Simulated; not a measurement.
Take PbTiO$_{3}$ (space group P4mm, No. 99; a = 3.860 Å, c = 4.260 Å) as the base.

Modification: cell and atoms relaxed at a pressure of 30 GPa.

Levels (PAW): PBEsol (420 eV, no SOC); r2SCAN (500 eV, spin-orbit coupling left out); HSE06 (420 eV, scalar-relativistic without spin-orbit coupling).

At the geometry relaxed with PBEsol, these levels gave the following band gaps, in shuffled order: (a) 1.32 eV, (b) 1.67 eV, (c) 2.45 eV.

**Question.** Match each gap to its level.

**Answer.** (a) PBEsol; (b) r2SCAN; (c) HSE06.

Single points use the geometry relaxed with PBEsol. The hybrid gap comes from the SCF mesh plus the semilocal run's edge points and a few special points and is an upper bound. Spin-orbit coupling, missing from the scalar runs, can matter with Pb. Load acts through the strain it causes; cell and atoms are relaxed under it. Stability against distortions was not tested. No other phases were tried under pressure. All final runs are without spin polarisation.
